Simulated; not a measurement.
Element substitutions in SiC

The reference is SiC in the wurtzite structure (space group P6_3mc, No. 186; a = 3.0755 Å, c = 5.0486 Å).

Each row replaces one element on all its sites; cell and atoms are relaxed.

Computed with r2SCAN/PAW, scalar-relativistic without spin-orbit coupling, earlier PAW set.

```csv
case,band gap,shortest interatomic distance,space group
base,2.65 eV,3.559 bohr,P6_3mc (No. 186)
C → N,zero,3.493 bohr,P6_3mc (No. 186)
Si → S,2.78 eV,2.884 bohr,P6_3mc (No. 186)
Si → Mn,zero,(withheld),(withheld)
```

Question: Complete the table.

Answer: 
- Si → Mn, shortest interatomic distance: 3.759 bohr
- Si → Mn, space group: P6_3/mmc (No. 194)

The magnetic state is the one reached from the starting moments; the real material's order can differ, and small cells can't hold many antiferromagnetic ones. Whether these cells are dynamically stable was not tested. As relaxed here, SiN, CS and MnC are hypothetical phases, not in the database extracts checked. Spin-polarised in the final run: MnC, with its Mn moments parallel; the other runs are not. SiN stretched markedly along c on relaxing but kept four neighbours per atom. CS came apart into separate CS molecules, so its gap and short distance are those of a molecular crystal, not of a wurtzite network. MnC flattened into a structure with five neighbours per atom.
